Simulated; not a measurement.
## GaCuSe2 with two functionals, Cu → H

The parent structure is GaCuSe2 in the chalcopyrite structure (space group I-42d, No. 122; a = 5.6720 Å, c = 11.2632 Å).

(Cell as relaxed with PBE.)

Levels (PAW, earlier PAW set): PBE (420 eV, no SOC); r2SCAN (500 eV, scalar-relativistic without spin-orbit coupling).

Each level relaxes its own structure.

```tsv
base	PBE	r2SCAN
volume per atom	22.65 Å³	21.81 Å³
lattice parameter a	5.672 Å	5.608 Å
band gap	zero	0.57 eV
```

The change: full substitution Cu → H; the structure is relaxed again.

| quantity | PBE | r2SCAN |
|---|---|---|
| band gap | zero | … |
| shortest interatomic distance | 2.211 Å | … |
| c/a ratio | 2.001 | … |

Problem. What does r2SCAN give?

Solution. 
- band gap, r2SCAN: 0.58 eV
- shortest interatomic distance, r2SCAN: 2.200 Å
- c/a ratio, r2SCAN: 2.000

They disagree on the band gap; PBE's shortest interatomic distance lies 0.011 Å above r2SCAN's (0.5 %). Neither level is exact; r2SCAN is the comparison here, not a measurement.

Stability against distortions was not tested. As relaxed here, GaHSe2 is a hypothetical phase, not in the database extracts checked. The final runs are not spin-polarised. The zero or small gap of GaHSe2 and GaCuSe2 can change with the level of theory.
